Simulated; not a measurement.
Start from NbN in the rock salt structure (space group Fm-3m, No. 225; a = 4.422 Å; relaxed with 0.1 eV smearing). Axes: x, y, z lie along the cube axes.

All numbers come from PBE/PAW, no spin-orbit coupling.

It is then changed as follows: biaxial strain −4.38 %, plane normal [001], relaxed out of plane (Cartesian); in-plane vectors clamped, the third vector and the atoms free.

Task: What does the calculation give for the ratio −ε⊥/ε∥ and in-plane stress after the change?

Result: The ratio −ε⊥/ε∥ comes out as 0.54; the mean in-plane stress (compression positive) comes out as +41.0 GPa.

No phonon test of stability was made. The final runs are not spin-polarised.
